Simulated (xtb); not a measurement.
xtb 6.7.1, GFN2-xTB: Ru(amdMe)(k2OAc)2 (CC1[O][Ru]23([O]C(C)=[O]->2)(<-[O]=1)[N](C)C(C)=[N]->3C), charge 0, multiplicity 2, 30 atoms. The geometry is a generated start, not checked to be a minimum at this level.

- method: GFN2-xTB
- --acc: 1 (default)
- --etemp (K): 300 (default)
- detailed input (--input): none: ANC optimiser, Lindh (1995) Hessian, microcycle=20, maxdispl=1.0, hlow=0.01 (default)
- basis functions: 81
- valence electrons: 89

```xyz
30

Ru     0.4789     0.0384    -0.2371
C     -3.1434    -0.0489     1.3797
C     -1.7908    -0.0363     0.7351
N     -0.9310     0.9670     0.8284
C     -1.2041     2.1900     1.5239
N     -1.2371    -0.9692    -0.0171
C     -1.7470    -2.2798    -0.2825
H     -3.6132    -1.0235     1.2987
H     -3.7814     0.6940     0.9027
H     -3.0474     0.2100     2.4321
H     -0.3620     2.8674     1.3843
H     -2.1118     2.6688     1.1398
H     -1.3320     2.0097     2.5983
H     -1.4679    -2.5621    -1.3021
H     -1.2963    -3.0044     0.4095
H     -2.8368    -2.3284    -0.1880
C      2.9984    -2.9535     0.2760
C      2.0037    -1.8411     0.0582
O      1.3301    -1.3973     1.0309
O      1.8254    -1.3497    -1.0802
H      3.2442    -3.4189    -0.6740
H      3.9021    -2.5347     0.7151
H      2.5868    -3.6818     0.9699
C      1.8990     3.0376    -2.3652
C      1.3416     1.9342    -1.5030
O      0.1914     1.4652    -1.7373
O      2.0013     1.4676    -0.5459
H      2.7088     3.5395    -1.8436
H      2.2828     2.6020    -3.2863
H      1.1078     3.7378    -2.6204
```

Charge 0 and multiplicity 2 are set for this test and not shown to be the ground state. GFN-xTB has no spin term: --uhf 1 sets the occupations alone.

The structure is relaxed from this start with --opt LEVEL for the levels crude, sloppy, loose, lax, normal, tight, vtight, extreme, once each. Up to the end of the extreme run atoms move by at most 0.72 Å along an axis.

Problem. Which level is enough to come within 5 meV of the tightest end point?

Solution. lax: 20 cycles against 61, ending 2.3 meV above.

```csv
level,cycles,energy above the extreme run (meV),gradient norm (eV/Å)
crude,1,19,0.15
sloppy,1,19,0.15
loose,1,19,0.15
lax,20,2.3,0.047
normal,29,0.33,0.045
tight,31,0.25,0.016
vtight,49,0.022,0.0097
extreme,61,—,0.0021
```
